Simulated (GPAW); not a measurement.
A self-consistent single point of a (001) slab of ZrB2 (cut from a parent of space group no. 191; 6 atoms in the cell) with GPAW.

Level of theory: LDA (Perdew-Wang 92), GPAW PAW datasets LDA (gpaw-data 1.0.1) (plane waves; GPAW).

```
CELL_PARAMETERS angstrom
      3.17000     0.00000     0.00000
     -1.58500     2.74530     0.00000
      0.00000     0.00000    17.29500
ATOMIC_POSITIONS crystal
  Zr 0.00000 0.00000 0.44897
  Zr 0.00000 0.00000 0.65308
  B  0.66667 0.33333 0.34692
  B  0.33333 0.66667 0.34692
  B  0.66667 0.33333 0.55103
  B  0.33333 0.66667 0.55103
```

Reference input (self-consistent single point, DFT PBE, plane waves, GPAW PAW datasets PBE (gpaw-data 1.0.1)): mode = pw; ecut = 900 eV; xc = PBE; kpts = 10 10 1; mesh shift (steps) = 0 0 0; occupations.name = fermi-dirac; occupations.width = 0.1 eV; nbands = -12; symmetry.symmorphic = false; symmetry.tolerance = 0.0005; maxiter = 100. This run's input differs from it in these lines:

```diff
@@ -17,3 +17,3 @@
 calc = GPAW(mode=PW(900),
-            xc='PBE',
+            xc='LDA',
             kpts={'size': (10, 10, 1), 'gamma': True},
```

Its files differ too (potentials: GPAW PAW datasets LDA (gpaw-data 1.0.1)).

Output, abridged:

```
     iter     time        total  log10-change:
                         energy   eigst   dens
iter:   1 --:--:--   -52.930120
iter:   2 --:--:--   -50.614269   -0.51  -0.92
iter:   3 --:--:--   -49.993960   -1.30  -0.98
iter:   4 --:--:--   -49.803620   -0.78  -1.05
iter:   5 --:--:--   -48.874525   -1.48  -1.04
   [... 3 lines left out ...]
iter:   9 --:--:--   -48.033874   -3.02  -1.46
iter:  10 --:--:--   -48.046183   -2.65  -1.82
iter:  11 --:--:--   -48.013431   -3.35  -1.83
iter:  12 --:--:--   -48.015860   -3.93  -2.07
iter:  13 --:--:--   -48.009430c  -3.58  -2.13
iter:  14 --:--:--   -48.008725c  -3.72  -2.61
iter:  15 --:--:--   -48.008250c  -4.50  -2.84
iter:  16 --:--:--   -48.007884c  -4.98  -2.98
iter:  17 --:--:--   -48.008019c  -4.91  -3.05
iter:  18 --:--:--   -48.007669c  -5.43  -3.21
iter:  19 --:--:--   -48.007676c  -6.20  -3.66
iter:  20 --:--:--   -48.007642c  -6.07  -3.72
iter:  21 --:--:--   -48.007677c  -6.72  -3.90
iter:  22 --:--:--   -48.007677c  -7.35  -3.98
iter:  23 --:--:--   -48.007665c  -7.12  -4.04c
iter:  24 --:--:--   -48.007662c  -7.58c -4.22c
Converged after 24 iterations.

Dipole moment: (-0.000000, 0.000000, 0.166543) |e|*Ang

Energy contributions relative to reference atoms: (reference = -198223.582527)

Kinetic:        +18.136371
Potential:      -18.599356
External:        +0.000000
XC:             -48.241929
Entropy (-ST):   -0.148827
Local:           +0.771666
SIC:             +0.000000
--------------------------
Free energy:    -48.082075
Extrapolated:   -48.007662

Showing only first 2 kpts
 Kpt  Band  Eigenvalues  Occupancy
  0    16      1.51766    1.08862
  0    17      1.51770    1.08841
  0    18      2.77972    0.00001
  0    19      2.93168    0.00000

  1    16      1.21232    1.92398
  1    17      1.29378    1.83615
  1    18      2.47601    0.00016
  1    19      2.75547    0.00001

Fermi level: 1.53543

No gap
   [... lines left out ...]
  0 Zr    0.00000    0.00000   -0.95315
  1 Zr    0.00000   -0.00000   -1.21086
  2 B    -0.00000   -0.00000    0.72855
  3 B    -0.00000   -0.00000    0.72855
  4 B     0.00000    0.00000    0.34426
  5 B    -0.00000   -0.00000    0.34426

Stress tensor:
     0.042151    -0.000000    -0.000000
    -0.000000     0.042151     0.000000
    -0.000000     0.000000     0.037712
Stress (GPa, Voigt): [ 6.7534  6.7534  6.0422  0.     -0.     -0.    ]
```

The run converged in 24 iterations. GPAW prints stress with tension positive. Against the reference run the largest force goes from 0.975 to 1.211 eV/Å.

The stress is averaged over the whole cell, vacuum included, so it is not that of the bulk crystal. Its component along the surface normal stems mainly from the forces on the unrelaxed atoms.

The starting cell has typed, rounded lattice constants, without a prior relaxation at this level. The slab is cut from that crystal, and its faces are unrelaxed. Spin polarisation is off, though cut faces can carry moments; the slab shows no gap. The two faces of this cut differ, and no dipole correction was used. Forces in this geometry exceed 1 eV/Å.

Cost on one core of a shared machine: roughly 2 min.
